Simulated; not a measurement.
Step 1 of the relaxation of Ta vacancy in TaAs (I4_1md), charge 0: positions (Å) and forces (eV/Å). The numbers are results of PBE, PAW (plane waves to 420 eV), not measurements. 4×4×3 shifted k-points, no spin polarisation. The relaxation began from host sites. No random moves were made, so the site's symmetry is held.

```
71
Lattice="10.3889 0.0000 0.0000 0.0000 10.3889 0.0000 0.0000 0.0000 11.7340" Properties=species:S:1:pos:R:3:forces:R:3 pbc="T T T"
Ta     0.0000     1.7315     8.8026    0.0000    0.6975   -0.0797
Ta     1.7315     0.0000     2.9356    0.0771    0.0000   -0.3267
Ta     1.7315     1.7315     0.0021    0.0018    0.0042   -0.0422
As     0.0000     0.0000     0.9672    0.0000    0.0000    0.0163
As     0.0000     1.7315     3.9007    0.0000    0.0730    0.8419
As     1.7315     0.0000     9.7677   -0.0819    0.0000   -0.0283
As     1.7315     1.7315     6.8342   -0.0941   -0.4432   -0.3498
Ta     0.0000     3.4630     5.8691    0.0000   -0.0265   -0.0838
Ta     0.0000     5.1944     8.8026    0.0000    0.0000   -0.1020
Ta     1.7315     3.4630     2.9356   -0.1872   -0.0463   -0.0891
Ta     1.7315     5.1944     0.0021    0.0250    0.0000   -0.0891
As     0.0000     3.4630     0.9672    0.0000    0.0204   -0.0260
As     0.0000     5.1944     3.9007    0.0000    0.0000    0.0860
As     1.7315     3.4630     9.7677   -0.0187   -0.0384    0.0184
As     1.7315     5.1944     6.8342    0.0199    0.0000    0.0594
Ta     0.0000     6.9259     5.8691    0.0000    0.0265   -0.0838
Ta     0.0000     8.6574     8.8026    0.0000   -0.6975   -0.0797
Ta     1.7315     6.9259     2.9356   -0.1872    0.0463   -0.0891
Ta     1.7315     8.6574     0.0021    0.0018   -0.0042   -0.0422
As     0.0000     6.9259     0.9672    0.0000   -0.0204   -0.0260
As     0.0000     8.6574     3.9007    0.0000   -0.0730    0.8419
As     1.7315     6.9259     9.7677   -0.0187    0.0384    0.0184
As     1.7315     8.6574     6.8342   -0.0941    0.4432   -0.3498
Ta     3.4630     0.0000     5.8691    0.1654    0.0000    0.3086
Ta     3.4630     1.7315     8.8026    0.0686    0.1555   -0.0614
Ta     5.1944     0.0000     2.9356    0.0000    0.0000   -0.0766
Ta     5.1944     1.7315     0.0021    0.0000   -0.0069   -0.0628
As     3.4630     0.0000     0.9672   -0.0331    0.0000    0.0291
As     3.4630     1.7315     3.9007   -0.1043   -0.1954    0.0430
As     5.1944     0.0000     9.7677    0.0000    0.0000    0.0570
As     5.1944     1.7315     6.8342    0.0000   -0.0190    0.0618
Ta     3.4630     3.4630     5.8691   -0.0477   -0.0273    0.1914
Ta     3.4630     5.1944     8.8026    0.0766    0.0000    0.0195
Ta     5.1944     3.4630     2.9356    0.0000    0.1546   -0.0921
Ta     5.1944     5.1944     0.0021    0.0000    0.0000    0.0033
As     3.4630     3.4630     0.9672    0.0013    0.0107    0.0433
As     3.4630     5.1944     3.9007    0.0465    0.0000   -0.0375
As     5.1944     3.4630     9.7677    0.0000    0.0020   -0.0008
As     5.1944     5.1944     6.8342    0.0000    0.0000    0.0137
Ta     3.4630     6.9259     5.8691   -0.0477    0.0273    0.1914
Ta     3.4630     8.6574     8.8026    0.0686   -0.1555   -0.0614
Ta     5.1944     6.9259     2.9356    0.0000   -0.1546   -0.0921
Ta     5.1944     8.6574     0.0021    0.0000    0.0069   -0.0628
As     3.4630     6.9259     0.9672    0.0013   -0.0107    0.0433
As     3.4630     8.6574     3.9007   -0.1043    0.1954    0.0430
As     5.1944     6.9259     9.7677    0.0000   -0.0020   -0.0008
As     5.1944     8.6574     6.8342    0.0000    0.0190    0.0618
Ta     6.9259     0.0000     5.8691   -0.1654    0.0000    0.3086
Ta     6.9259     1.7315     8.8026   -0.0686    0.1555   -0.0614
Ta     8.6574     0.0000     2.9356   -0.0771    0.0000   -0.3267
Ta     8.6574     1.7315     0.0021   -0.0018    0.0042   -0.0422
As     6.9259     0.0000     0.9672    0.0331    0.0000    0.0291
As     6.9259     1.7315     3.9007    0.1043   -0.1954    0.0430
As     8.6574     0.0000     9.7677    0.0819    0.0000   -0.0283
As     8.6574     1.7315     6.8342    0.0941   -0.4432   -0.3498
Ta     6.9259     3.4630     5.8691    0.0477   -0.0273    0.1914
Ta     6.9259     5.1944     8.8026   -0.0766    0.0000    0.0195
Ta     8.6574     3.4630     2.9356    0.1872   -0.0463   -0.0891
Ta     8.6574     5.1944     0.0021   -0.0250    0.0000   -0.0891
As     6.9259     3.4630     0.9672   -0.0013    0.0107    0.0433
As     6.9259     5.1944     3.9007   -0.0465    0.0000   -0.0375
As     8.6574     3.4630     9.7677    0.0187   -0.0384    0.0184
As     8.6574     5.1944     6.8342   -0.0199    0.0000    0.0594
Ta     6.9259     6.9259     5.8691    0.0477    0.0273    0.1914
Ta     6.9259     8.6574     8.8026   -0.0686   -0.1555   -0.0614
Ta     8.6574     6.9259     2.9356    0.1872    0.0463   -0.0891
Ta     8.6574     8.6574     0.0021   -0.0018   -0.0042   -0.0422
As     6.9259     6.9259     0.9672   -0.0013   -0.0107    0.0433
As     6.9259     8.6574     3.9007    0.1043    0.1954    0.0430
As     8.6574     6.9259     9.7677    0.0187    0.0384    0.0184
As     8.6574     8.6574     6.8342    0.0941    0.4432   -0.3498
```

The cell's energy here lies 0.29 eV above the relaxed end, reached after 4 steps.
